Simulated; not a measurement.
Consider the following.

End structure of a constructed model of the (111) surface of fcc Cu, a layer of Au in place of the third plane (bottom of the slab: a bare face, its two planes held):

```
CELL_PARAMETERS angstrom
      2.56680     0.00000     0.00000
     -1.28340     2.22291     0.00000
      0.00000     0.00000    27.00000
ATOMIC_POSITIONS crystal
  Cu 0.33333 0.66667 0.30506
  Cu 0.66667 0.33333 0.38268
  Cu 0.00000 0.00000 0.45946
  Au 0.33333 0.66667 0.55004
  Cu 0.66667 0.33333 0.63989
  Cu 0.00000 0.00000 0.71609
```

Model: 6-atom slab, 10.5 Å thick at the start with caps and adatoms (thin: gaps and levels are the slab's own), 17x17x1 mesh, Fermi-Dirac 0.1 eV, dipole correction, 2 atoms held, the rest relaxed; symmetry of the start imposed; no spin, no spin-orbit, no U. The Au layer was put in the third plane by construction; other arrangements of the same atoms, such as Au in the top plane, may be lower in energy.

### Question
Estimate the work function of the top face that the program with PBE returns for this input.

### Answer
4.87 eV
